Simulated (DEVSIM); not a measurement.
## illuminated In0.49Ga0.51P p-on-n cell, one wavelength

System: illuminated In0.49Ga0.51P p-on-n cell, one wavelength, at 400 K.

```tsv
layer (left to right)	material	thickness (μm)	Nd (cm⁻³)	Na (cm⁻³)	τn (s)	τp (s)	absorption coefficient (cm⁻¹)
1	In0.49Ga0.51P	0.130	-	6.2e17	4.8e-13	2.8e-10	18000
2	In0.49Ga0.51P	1.10	1.1e17	-	9.7e-10	9.7e-10	18000
```

Left contact: ohmic, minority electron recombination velocity 6e6 cm/s. Right contact: ohmic, minority hole recombination velocity 30 cm/s. Voltage is applied to the left contact. Recombination: SRH at mid-gap, radiative, Auger. Light enters at the left, 1.6e17 photons cm⁻² s⁻¹, one pass, no reflection. Mobility is constant in doping.

This is a model device: material constants are rounded textbook-type values typed into the input, and sizes, dopings and lifetimes were drawn at random. Values at 300 K; Nc and Nv go as T^1.5, mobilities as T to minus their exponent, the gap by Varshni's rule with the affinity fixed.

| parameter | In0.49Ga0.51P |
|---|---|
| gap (eV) | 1.89 |
| affinity (eV) | 4 |
| permittivity | 11.8 |
| Nc (cm⁻³) | 9e17 |
| Nv (cm⁻³) | 1.3e19 |
| μn (cm²/Vs) | 1500 |
| μp (cm²/Vs) | 80 |
| T exponent of μn | 1.66 |
| T exponent of μp | 2 |
| B (cm³/s) | 1e-10 |
| Cn (cm⁶/s) | 3e-30 |
| Cp (cm⁶/s) | 3e-30 |
| Varshni α (eV/K) | 0.0005 |
| Varshni β (K) | 250 |

Simulated with DEVSIM: 1D drift-diffusion, Boltzmann statistics, complete ionisation; no tunnelling, impact ionisation, image-force lowering or self-heating.

```yaml
potential_step_across_the_device_at_zero_bias: 1.642 V
largest_field_in_the_device_at_zero_bias: 210000 V/cm
Dark forward voltage at 1 A/cm²: 1.201 V
Dark forward voltage at 100 A/cm²: 1.380 V
short_circuit_current: 13.0 mA/cm²
open_circuit_voltage: 1.024 V
fill_factor: 0.75
largest_power: 10.1 mW/cm²
share_of_generated_pairs_collected_at_short_circuit: 0.570
```

Dark forward current:

| V (V) | J (A/cm²) |
|---|---|
| 0.05 | 8.3e-10 |
| 0.15 | 5.7e-9 |
| 0.20 | 1.3e-8 |
| 0.30 | 5.7e-8 |
| 0.35 | 1.2e-7 |
| 0.45 | 5.5e-7 |
| 0.50 | 1.2e-6 |
| 0.60 | 5.3e-6 |
| 0.70 | 2.5e-5 |
| 0.75 | 5.7e-5 |
| 0.85 | 0.00032 |
| 0.90 | 0.00082 |
| 1.00 | 0.0068 |
| 1.10 | 0.075 |
| 1.15 | 0.27 |
| 1.25 | 3.6 |
| 1.30 | 13 |
| 1.40 | 160 |
| 1.45 | 520 |
| 1.55 | 3000 |

Current under light (generator sign):

```json
[
 {"V (V)": "0.00", "J (mA/cm²)": "13.0"},
 {"V (V)": "0.16", "J (mA/cm²)": "12.9"},
 {"V (V)": "0.34", "J (mA/cm²)": "12.7"},
 {"V (V)": "0.52", "J (mA/cm²)": "12.5"},
 {"V (V)": "0.70", "J (mA/cm²)": "12.2"},
 {"V (V)": "0.88", "J (mA/cm²)": "11.4"},
 {"V (V)": "0.90", "J (mA/cm²)": "11.1"},
 {"V (V)": "0.92", "J (mA/cm²)": "10.7"},
 {"V (V)": "0.94", "J (mA/cm²)": "10.1"},
 {"V (V)": "0.96", "J (mA/cm²)": "9.05"},
 {"V (V)": "0.98", "J (mA/cm²)": "7.49"},
 {"V (V)": "1.00", "J (mA/cm²)": "4.99"},
 {"V (V)": "1.02", "J (mA/cm²)": "0.985"},
 {"V (V)": "1.04", "J (mA/cm²)": "-5.53"}
]
```
